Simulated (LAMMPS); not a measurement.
Symmetric tilt boundaries about [001] in C (diamond structure) at 0 K, each the lowest of many starting structures.

All values are model results, not measurements: classical force field (static), pair style gw, file SiC.gw; code LAMMPS.

| rotation (°) | energy | Σ | excess volume | plane |
|---|---|---|---|---|
| 53.1 | 0.700 J/m² | 5 | 0.09 Å | (210) |
| 67.4 | 1.20 J/m² | 13 | 0.18 Å | (320) |
| 73.7 | 1.22 J/m² | 25 | 0.18 Å | (430) |

Caution: the potential SiC.gw is made for SiC, not for the elements. It makes diamond far too soft (C11 of 224 GPa) and its lattice constant too large (3.86 Å), so these boundary energies can't be taken for those of real diamond.

Caution: for each of these boundaries under three starts reached the lowest energy, so a lower structure may have been missed.
